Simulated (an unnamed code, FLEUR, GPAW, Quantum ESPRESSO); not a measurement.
**One structure in several programs: CaSi2Ni2 (I4/mmm, 5 atoms in the cell)**

Self-consistent single point, at a second geometry (lattice scaled by 0.98). First geometry:

```
CELL_PARAMETERS angstrom
     -1.98138     1.98138     4.82047
      1.98138    -1.98138     4.82047
      1.98138     1.98138    -4.82047
ATOMIC_POSITIONS crystal
  Ca 0.00000 0.00000 0.00000
  Si 0.63068 0.63068 0.00000
  Si 0.36932 0.36932 0.00000
  Ni 0.75000 0.25000 0.50000
  Ni 0.25000 0.75000 0.50000
```

Shared settings, as the unnamed code writes them: kpoints.mp_grid.grid = 9 9 9; scf.occupations.method = gaussian; scf.occupations.width = 0.01 Ry. Potentials and cutoffs stand in the table.

| code | model | ΔF from the first geometry (meV/atom) | pressure (GPa) | largest force (eV/Å) | cutoff |
|---|---|---|---|---|---|
| FLEUR | PBEsol, all-electron FLAPW (FLEUR), scalar-relativistic valence | – | – | 0.405 | Kmax 4.1 1/bohr |
| GPAW | PBEsol, GPAW PAW datasets PBEsol (made by gpaw-setup) | 17.2 | 7.56 | 0.461 | 800 eV |
| unnamed code | PBEsol, PAW files made with PBE | 10.8 | 6.23 | 0.364 | default |
| Quantum ESPRESSO | PBEsol, PSlibrary PAW (PBE) pseudopotentials | 12.0 | 5.98 | 0.402 | 50 Ry |

For Quantum ESPRESSO (by 0.5 GPa) the energy change implies a higher mean pressure, against the two pressures, than for the other programs: a sign of finite-basis (Pulay) stress.

A dash marks a value that a program does not give, or that is left out as unsure.

On the unnamed code's run: spin polarisation is off.

The spread over the programs that give each value: ΔF from the first geometry within 6.4 meV/atom; pressure within 1.58 GPa; largest force within 0.097 eV/Å.

FLEUR treats all electrons, but the usual bases taken here (sphere radii, linearisation, local orbitals, empty states) were not tested for convergence, so the values are no reference for the others. The unnamed code's pressure is given at a fixed set of plane waves, as the other plane-wave codes print theirs. In the pressure, GPAW (by 1.34) lies more than 1 GPa from the median of the plane-wave programs.

The starting cell comes from a database of computed structures (which also holds hypothetical and non-ambient phases and stackings), without a prior relaxation at this level. Its lattice was rescaled by a random factor within 2.5 % of one. For this run, on top of that: lattice scaled by 0.98.

Left out of this page: Elk (not drawn, or without a comparable value); SIESTA (unsound by tests on forces, stress, charge or solver warnings).

Keys are those of the unnamed code.
